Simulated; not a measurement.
Terminations of the (110) face of rutile IrO2 against the chemical potential of O. Δμ(O) runs from -1.19 eV (Ir-rich) to 0 (O-rich), a span set by the bulk's formation energy; reservoirs: fcc Ir, ½ O2(g). Values are surface energies in J/m², without vibrational terms. Labels give the top and bottom planes; other terminations than these are not in the comparison.

The numbers are results of PBE (plane waves to 420 eV, PAW), not measurements.

Terminations: O / O (stoichiometric); O / O (excess 2 O).

Task: Which termination is lowest at each limit, and at what surface energy?

Result: Ir-rich: O / O (stoichiometric), 1.45 J/m²; O-rich: O / O (excess 2 O), 0.72 J/m².
